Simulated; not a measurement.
# Stackings of HfS2 on HfS2

Shifts are of the upper layer in fractions of its own cell; each row is held in its registry by symmetry or ends near it. The vacuum step is the top level less the bottom one. Sheets (HfS2 octahedral (1T)).

Levels used, each named beside its values: PBE+D3(BJ) (plane waves to 420 eV, PAW); PBE (plane waves to 420 eV, PAW); r2SCAN (plane waves to 500 eV, PAW). Geometries and values that name no level are of the first. Scalar-relativistic, without spin–orbit coupling; PBE gaps are too small against experiment. A dipole correction is on.

```json
[
 {"registry and contact": "antiparallel, no shift; facing S atop S", "space group": "P-6m2", "spacing (Å)": "3.42", "energy over the lowest (meV/Å²)": "7.0", "vacuum step (eV)": "0.00", "PBE gap (eV)": "1.08"},
 {"registry and contact": "antiparallel, shifted by (1/3,2/3); facing atoms over hollows or bridges", "space group": "P3m1", "spacing (Å)": "2.95", "energy over the lowest (meV/Å²)": "1.3", "vacuum step (eV)": "-0.04", "PBE gap (eV)": "1.15"},
 {"registry and contact": "parallel, no shift; facing atoms over hollows or bridges", "space group": "P-3m1", "spacing (Å)": "2.87", "energy over the lowest (meV/Å²)": "0.0", "vacuum step (eV)": "0.00", "PBE gap (eV)": "1.15"},
 {"registry and contact": "parallel, shifted by (1/3,2/3); facing atoms over hollows or bridges", "space group": "P-3m1", "spacing (Å)": "3.04", "energy over the lowest (meV/Å²)": "2.4", "vacuum step (eV)": "0.00", "PBE gap (eV)": "1.06"},
 {"registry and contact": "parallel, shifted by (2/3,1/3); facing S atop S", "space group": "P-3m1", "spacing (Å)": "3.42", "energy over the lowest (meV/Å²)": "7.0", "vacuum step (eV)": "0.00", "PBE gap (eV)": "1.12"}
]
```
